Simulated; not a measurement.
**Response to strain in Ir**

Start from Ir in the fcc (Cu type) structure (space group Fm-3m, No. 225; a = 3.845 Å; relaxed with 0.1 eV smearing).

Strains are applied to the cell and any free atomic positions relax.

Calculations: r2SCAN, PAW, 500 eV (no spin-orbit coupling).

Candidates:
(a) isotropic strain −2.00 %
(b) isotropic strain −2.50 %
(c) isotropic strain −1.50 %
(d) isotropic strain −0.50 %
(e) isotropic strain −1.00 %

Notes on the quantities. energy relative to the base: free energy F.

### Question
By how much does each compression raise the energy relative to the base, in meV/atom? List them from the lowest.

### Answer
(d) isotropic strain −0.50 % (+3.8 meV/atom), (e) isotropic strain −1.00 % (+16 meV/atom), (c) isotropic strain −1.50 % (+36 meV/atom), (a) isotropic strain −2.00 % (+65 meV/atom), (b) isotropic strain −2.50 % (+104 meV/atom)

Whether these cells are dynamically stable was not tested. All final runs are without spin polarisation.
